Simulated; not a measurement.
The reference is ZnS in the zinc blende structure (space group F-43m, No. 216; a = 5.443 Å). Axes: x, y, z lie along the cube axes.

(Cell as relaxed with PBE.)

Levels (PAW): PBE (420 eV, scalar-relativistic without spin-orbit coupling); r2SCAN (500 eV, no SOC).

Each level relaxes its own structure.

| base | PBE | r2SCAN |
|---|---|---|
| volume per atom | 20.16 Å³ | 19.56 Å³ |
| lattice parameter a | 5.443 Å | 5.389 Å |
| band gap | 2.02 eV | 2.70 eV |

Perturbation: a free-standing slab of 3 layers (6 atoms, 2 a layer) is cut normal to [110], with 15 Å of vacuum and the in-plane cell held at bulk.

```tsv
quantity	PBE	r2SCAN
gap character	direct at Γ	___
band gap	2.43 eV	___
excess energy per area of both faces (slab less bulk energy over the cell's area: twice a surface energy)	0.90 J/m²	___
shift of the gap caused by the change	+0.41 eV	___
```

Problem. Predict the r2SCAN column.

Solution. 
- gap character, r2SCAN: indirect, Γ → X
- band gap, r2SCAN: 2.86 eV
- excess energy per area of both faces (slab less bulk energy over the cell's area: twice a surface energy), r2SCAN: 1.18 J/m²
- shift of the gap caused by the change, r2SCAN: +0.16 eV

They disagree on the gap character; PBE's band gap lies 0.438 eV below r2SCAN's; PBE's excess energy per area of both faces lies 0.28 J/m² below r2SCAN's; PBE's shift of the gap caused by the change lies 0.25 eV above r2SCAN's. Neither level is exact; r2SCAN is the comparison here, not a measurement.

The excess energy carries the mismatch between the slab's and the bulk's meshes. No phonon test of stability was made. k-point labels follow each cell's own Brillouin zone.
